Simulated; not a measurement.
Start from TaS2 (space group R3m, No. 160; a cell from a computed database, its experimental status unchecked; layered, stacked along the Cartesian z axis).

TaS2 is taken in the trigonal space group R3m, hexagonal axes (No. 160), Pearson symbol hR6. Lattice parameters: a = b = 3.315 Å, c = 34.870 Å, α = β = 90.00°, γ = 120.00°. Ta1 on 3a is surrounded by 6 S at 2.462 Å (octahedral). Ta2 on 3a is coordinated by 6 S at 2.465–2.471 Å (trigonal prismatic). S1 on 3a is coordinated by 3 Ta at 2.462 Å (trigonal pyramidal). S2 on 3a has 3 Ta at 2.471 Å (trigonal pyramidal). S3 on 3a has 3 Ta at 2.463 Å (trigonal pyramidal). S4 on 3a is surrounded by 3 Ta at 2.465 Å (trigonal pyramidal). (Neighbours: up to the widest gap in distance over summed covalent radii, below 1.35, at either atom; cation-cation and far metal-metal contacts left out.)
(The calculation used a cell of 6 atoms; values per cell refer to that cell.)

All numbers come from PBE-D3(BJ), scalar-relativistic without spin-orbit coupling, earlier PAW set.

One change was made to it. Results:

The c/a ratio drops by 0.4204 to 10.097; the shortest interatomic distance drops by 3.75 pm, from 246.2 pm to 242.4 pm.

### Question
Which change produced these results?
A. pressure 3 GPa
B. pressure 5 GPa
C. pressure −2 GPa
D. pressure 10 GPa

### Answer
D, pressure 10 GPa. For comparison, the c/a ratio in the other runs: pressure 5 GPa gives 10.210; pressure −2 GPa gives 10.889; pressure 3 GPa gives 10.292.

Load acts through the strain it causes; cell and atoms are relaxed under it. No phonon test of stability was made. No other phases were tried under pressure. All final runs are without spin polarisation. TaS2 has a high density of states at the Fermi level and may be magnetic at this level.
